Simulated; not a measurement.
GaAs (zinc blende), cut as (110) film, 6 layers, bare; geometry relaxed with PBE. The relaxation kept the symmetry of its start, so a lower minimum of less symmetry isn't excluded. The in-plane lattice is held at the bulk value. The smallest surface cell admits no reconstruction. With PBE the gap on the k-mesh of the run is 0.87 eV. k-points: Γ-centred 5×7×1 mesh; occupations: Fermi-Dirac, 0.020 eV; spin polarisation not allowed. Spin-orbit coupling is left out.

**Question.** What gap does the program with HSE06 give on the same geometry and mesh?

**Answer.** 1.58 eV, wider by 0.71 eV.
